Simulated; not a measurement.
**Pulling apart hcp Sc on a (0001) plane**

A periodic column of 6 atoms of hcp Sc on a (0001) plane, 15.5 Å high with a cross-section of 9.54 Å², is opened rigidly by δ between two planes (Sc and Sc) that lie 2.58 Å apart in the crystal; no atom relaxes. E is the energy per area over the closed crystal. It reaches 2.37 J/m² at δ = 3.5 Å and 2.550 J/m² at 7 Å, which is taken as W, the work of separation into unrelaxed faces. Rose's binding relation, made for metals, has E = W·[1 - (1 + t)·exp(-t)] with t = δ/λ, so each row gives a t, and t should be a line through zero in δ. At large t a small error in W moves t much: 1 % in W is about 0.05 at t = 3. Computed with PBE (plane waves to 420 eV, PAW). All rows share a 14×14×3 k mesh and Fermi-Dirac smearing of 0.1 eV (energies taken to zero smearing), without spin polarisation or spin-orbit coupling.

```csv
δ (Å),t,E (J/m²)
0.30,0.35,0.126
0.45,0.52,0.243
0.60,0.67,0.375
0.80,0.89,0.567
1.00,1.10,0.770
1.70,?,?
```

Fit t of the 5 rows that show it with a straight line. With u = δ - 0.63, the rows have u = -0.33000, -0.18000, -0.03000, 0.17000, 0.37000. Means: u 0, t 0.706. About the means, the sum of products is 0.32910 and the sum of squares of u is 0.30800; the slope is their ratio. Least squares gives t = 0.706 + 1.069·u. Residuals (row less fit): -0.003, 0.006, -0.004, 0.002, -0.002; standard error 0.005 (degrees of freedom: 3). The slope gives λ = 0.94 Å, and the line's value at δ = 0 is 0.03, where the relation has zero. The relation's largest opening stress is W/(e·λ) = 2.550/(2.718 × 0.94) × 10 = 10 GPa; the steepest step between computed openings has 10 GPa.

Task: Estimate the missing t (δ = 1.70); what did the run itself give?

Result: u = 1.07000, so t = 0.706 + 1.069 × 1.07000 = 1.850. The calculation gives 1.90, 0.050 above the prediction (3.2 % of the range of t in the table). The row lies outside the fitted rows, so this is an extrapolation.

 Openings of 0.15, 1.3, 2.2 and 2.8 Å were run too and aren't shown. Only series are tabulated where E rises all the way to W of 0.6 J/m² or more and the shown t lie near a line through zero, so the table doesn't show how often the relation holds.

In energy, the predicted t means E = 2.550 × [1 - (1 + 1.85)·exp(-1.85)] = 1.41 J/m², against 1.45 J/m² from the run.

Each row is one calculation, so residuals can be the form's limits or numerical noise.
